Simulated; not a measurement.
Band offset of GaAs/CdS (10-10) on GaAs by the potential line-up, from a (10-10) superlattice of 4 layers of GaAs and 4 of CdS (both in the wurtzite type), in-plane lattice that of GaAs; the cell holds Ga8As8Cd8S8 (GaAs held in this type, which need not be the stable form). Offsets are the edge of CdS less that of GaAs.

Values marked by level come from PBE (plane waves to 420 eV, PAW); r2SCAN (plane waves to 500 eV, PAW); HSE06 (plane waves to 420 eV, PAW). Geometries and values that name no level are of the first. Spin–orbit coupling is left out; PBE gaps are too small against experiment. Its k-point mesh 8×5×1, Fermi–Dirac width 0.01 eV. HSE06 ran on meshes of its own (5×3×3); its edges and gaps are taken over the mesh and over extra points off it, mostly where PBE has its edges.

```tsv
quantity (eV)	GaAs	CdS
valence edge over the bulk's mean potential (HSE06)	1.297	0.563
conduction edge over the same (HSE06)	2.305	2.652
```

In the superlattice the mean electrostatic potential energy in CdS lies -0.541 eV against that in GaAs (PBE).

Task: Work out the offsets and the type of alignment.

Result: Valence: 0.563 − (1.297) + (-0.541) = -1.275 eV. Conduction: 2.652 − (2.305) + (-0.541) = -0.194 eV. The junction is type II (staggered).
